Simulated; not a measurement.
**VO2, response to strain**

Consider VO₂ in the rutile structure (space group P4_2/mnm, No. 136; ferromagnetic).

```yaml
crystal:
  lattice:
    - [4.53638, 0.00000, 0.00000]
    - [0.00000, 4.53638, 0.00000]
    - [0.00000, 0.00000, 2.80188]
  atoms:
    - { symbol: V, position: [0.50000, 0.50000, 0.00000] }
    - { symbol: V, position: [0.00000, 0.00000, 0.50000] }
    - { symbol: O, position: [0.70107, 0.70107, 0.50000] }
    - { symbol: O, position: [0.29893, 0.29893, 0.50000] }
    - { symbol: O, position: [0.79893, 0.20107, 0.00000] }
    - { symbol: O, position: [0.20107, 0.79893, 0.00000] }
```

Cartesian axes are those of the cell as printed.

Strains are applied to the cell and any free atomic positions relax; under biaxial strain the out-of-plane vector relaxes too.

Level of theory: PBEsol, without spin-orbit coupling.

Notes on the quantities. pressure: mean of the normal stresses, compression positive.

```json
[
 {"change": "base", "pressure": "0.0 GPa", "volume per atom": "9.61 Å³"},
 {"change": "biaxial strain +0.57 %, plane normal [001], relaxed out of plane", "pressure": "-1.7 GPa", "volume per atom": "9.68 Å³"},
 {"change": "biaxial strain +3.15 %, plane normal [001], relaxed out of plane", "pressure": "-8.2 GPa", "volume per atom": "10.00 Å³"},
 {"change": "isotropic strain −0.90 %", "pressure": "?", "volume per atom": "9.35 Å³"},
 {"change": "uniaxial strain ε_xx = +1.55 %", "pressure": "-3.6 GPa", "volume per atom": "9.76 Å³"}
]
```

Q: Some entries are withheld; estimate them.

A: 
- isotropic strain −0.90 %, pressure: 7.2 GPa

The magnetic state is the one reached from the starting moments; the real material's order can differ, and small cells can't hold many antiferromagnetic ones. Without a gap, meshes like the base's 8×8×13 leave anisotropic stresses uncertain by several tenths of a GPa, and small strain energies with them. Whether these cells are dynamically stable was not tested. No Hubbard U is applied, and correlation can decide whether such a compound is a metal. The base started in P2_1/c and relaxed to P4_2/mnm at this level.
